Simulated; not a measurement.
Band offsets of CdTe less CdSe at a (001) junction, both in the zinc blende type (CdSe held in this type, which need not be the stable form) on the lattice of CdSe, plain interfaces, from a 4/8 superlattice relaxed at PBE. Every level ran on that geometry; hybrids on coarser meshes.

Values marked by level come from PBE (plane waves to 420 eV, PAW); r2SCAN (plane waves to 500 eV, PAW); HSE06 (plane waves to 420 eV, PAW). Geometries and values that name no level are of the first. Spin–orbit coupling is left out; with elements this heavy it can move edges by tenths of an eV. Its k-point mesh 6×6×1, Fermi–Dirac width 0.01 eV. HSE06 ran on meshes of its own (5×5×3); its edges and gaps are taken over the mesh and over extra points off it, mostly where PBE has its edges.

```
level                     valence offset (eV)  conduction offset (eV)  alignment
------------------------  -------------------  ----------------------  ---------
PBE                                     +0.68                   +0.65   type III
r2SCAN                                  +0.73                   +0.72    type II
HSE06 edges, PBE line-up                  [?]                     [?]        [?]
```

### Question
Complete the blanks.

### Answer

- HSE06 edges, PBE line-up, valence offset (eV): +0.77
- HSE06 edges, PBE line-up, conduction offset (eV): +0.67
- HSE06 edges, PBE line-up, alignment: type II

Against the last row, PBE's valence offset differs by -0.09 eV and its conduction offset by -0.02 eV (PBE less that row); the type changes from type III to type II.
